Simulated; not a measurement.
Take HgTe in the zinc blende structure (space group F-43m, No. 216; a = 6.4350 Å) as the base. Axes: x, y, z lie along the cube axes.

Structures relaxed with LDA, no spin-orbit coupling.

Base:

Simulated powder pattern, Cu Kα1, λ = 1.54056 Å (kinematic, ideal powder, no thermal factors, no anomalous dispersion; the 10 strongest lines at most, above 2 %, up to 2θ = 90°):

```tsv
2θ (°)	I/Imax (%)	hkl
23.93	100	(111)
27.70	5.5	(200)
39.58	77	(220)
46.78	51	(311)
57.21	13	(400)
62.90	21	(331)
64.73	2.4	(420)
71.81	27	(422)
76.92	16	(333)
85.24	8.9	(440)
```

The change: tensor shear ε_xy = +0.57 % (engineering shear γ = 0.0114), atoms relaxed at fixed cell.

After the change:

Simulated powder pattern, Cu Kα1, λ = 1.54056 Å (kinematic, ideal powder, no thermal factors, no anomalous dispersion; the 10 strongest lines at most, above 2 %, up to 2θ = 90°):

```json
[
 {"2θ (°)": "23.84", "I/Imax (%)": "97", "hkl": "(111)"},
 {"2θ (°)": "24.02", "I/Imax (%)": "98", "hkl": "(1 -1 1)"},
 {"2θ (°)": "39.35", "I/Imax (%)": "25", "hkl": "(220)"},
 {"2θ (°)": "39.58", "I/Imax (%)": "100", "hkl": "(202)"},
 {"2θ (°)": "39.82", "I/Imax (%)": "25", "hkl": "(2 -2 0)"},
 {"2θ (°)": "46.63", "I/Imax (%)": "34", "hkl": "(311)"},
 {"2θ (°)": "46.94", "I/Imax (%)": "32", "hkl": "(3 -1 1)"},
 {"2θ (°)": "57.22", "I/Imax (%)": "26", "hkl": "(400)"},
 {"2θ (°)": "71.49", "I/Imax (%)": "18", "hkl": "(422)"},
 {"2θ (°)": "72.12", "I/Imax (%)": "17", "hkl": "(4 -2 2)"}
]
```

The indices refer to the base's conventional cell; one index is shown for lines that coincide. The space group is now Imm2 (No. 44).

Only the changed cell carries an imposed strain; the base is relaxed free of stress. Whether these cells are dynamically stable was not tested. The final runs are not spin-polarised.
